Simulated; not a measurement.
Base system: CaO in the rock salt structure (space group Fm-3m, No. 225).

```xyz
2
Lattice="0.0000 2.4154 2.4154 2.4154 0.0000 2.4154 2.4154 2.4154 0.0000" Properties=species:S:1:pos:R:3 pbc="T T T"
Ca     0.0000     0.0000     0.0000
O      2.4154     2.4154     2.4154
```

Cartesian axes are those of the cell as printed.

Calculations: DFT with PBE, PAW potentials and a 420 eV plane-wave cutoff, no SOC.

For the base:

| Item | Result |
|---|---|
| Valence-band top at Γ | 0.00, 0.00, 0.00 eV |

The change: a pure shear with ε_xy = ε_yx = 0.0114; the atoms relax in the strained cell.

### Question
What happens to the valence-band top at Γ?

### Answer
The valence-band top at Γ (three highest levels, from the VBM) goes from 0.00, 0.00, 0.00 eV to 0.00, -0.04, -0.08 eV.

### Question
Estimate the effect on the stress.

### Answer
The stress (xx, yy, zz, yz, xz, xy; compression positive) comes out as (0.02, 0.02, -0.03, 0.00, 0.00, -1.73) GPa.

The levels and masses belong to the bands next to the band gap. Whether these cells are dynamically stable was not tested.
